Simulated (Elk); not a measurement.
Band structure of Lu (P1, 4 atoms in the cell).

```
CELL_PARAMETERS angstrom
      3.49264     0.00000     0.00000
     -1.74632     3.02471     0.00000
      0.00000     0.00000    11.23759
ATOMIC_POSITIONS crystal
  Lu 0.97558 0.98419 0.99958
  Lu 0.99146 0.99746 0.50645
  Lu 0.35613 0.67214 0.24705
  Lu 0.67683 0.34620 0.74692
```

Method of the run: Elk with PBE, all-electron FP-LAPW, Elk's shipped species files, default APW+lo basis.

Settings: xctype = 20; stype = 0; swidth = 0.00367493 Ha; ngridk = 5 5 2; maxscl = 100.

The starting cell was generated: these elements placed on a structure prototype, without a prior relaxation; it need not be a known phase or ordering of this composition. Its atoms were displaced at random from the sites of space group no. 194. Spin-orbit coupling is off. Values depend on the basis (sphere radii, cutoffs, local orbitals), which need not be converged.

Levels in eV from the Fermi level, bands 47 to 54:
```tsv
point	47	48	49	50	51	52	53	54
Γ	-4.39	-2.49	0.37	0.84	1.23	2.02	2.03	2.10
M	-1.74	-1.54	-0.56	-0.49	-0.24	0.29	0.94	1.23
K	-0.80	-0.58	-0.57	-0.54	-0.45	-0.41	0.34	0.64
A	-3.13	-3.07	0.36	0.52	1.81	2.02	2.14	2.14
L	-1.82	-1.69	-0.56	-0.51	0.03	0.06	1.08	1.52
H	-0.77	-0.76	-0.61	-0.56	-0.49	-0.43	0.65	0.68
```

Bands cross the Fermi level along this path, so the cell is metallic at this level.
